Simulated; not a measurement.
The reference is CsPbBr₃ in the cubic perovskite structure (space group Pm-3m, No. 221; a = 6.003 Å).

(Cell as relaxed with PBE.)

Levels (PAW, earlier PAW set): PBE (420 eV, without spin-orbit coupling); PBEsol (420 eV, spin-orbit coupling left out).

Each level relaxes its own structure.

```
base                      PBE    PBEsol
-------------------  --------  --------
volume per atom      43.26 Å³  40.50 Å³
lattice parameter a   6.003 Å   5.872 Å
band gap              1.79 eV   1.44 eV
```

One thing is altered: cell and atoms relaxed at a pressure of 7 GPa.

| quantity | PBE | PBEsol |
|---|---|---|
| band gap | 0.74 eV | ? |
| shift of the gap caused by the change | -1.05 eV | ? |
| hole mass | 0.063 mₑ (at R) | ? |

**Question.** What does PBEsol give?

**Answer.** 
- band gap, PBEsol: 0.37 eV
- shift of the gap caused by the change, PBEsol: -1.07 eV
- hole mass, PBEsol: 0.033 mₑ (at R)

PBE's band gap lies 0.376 eV above PBEsol's; PBE's shift of the gap caused by the change lies 0.026 eV above PBEsol's. Neither level is exact; PBEsol is the comparison here, not a measurement.

Spin-orbit coupling, missing from the scalar runs, can matter with Pb. Load acts through the strain it causes; cell and atoms are relaxed under it. Masses are band curvatures over ±0.01 Å⁻¹ around the edge. No phonon test of stability was made. No other phases were tried under pressure. Many cubic perovskites are stable only at high temperature; tilts and polar distortions were not tested. This is not the structure that CsPbBr3 has at room temperature and ambient pressure.
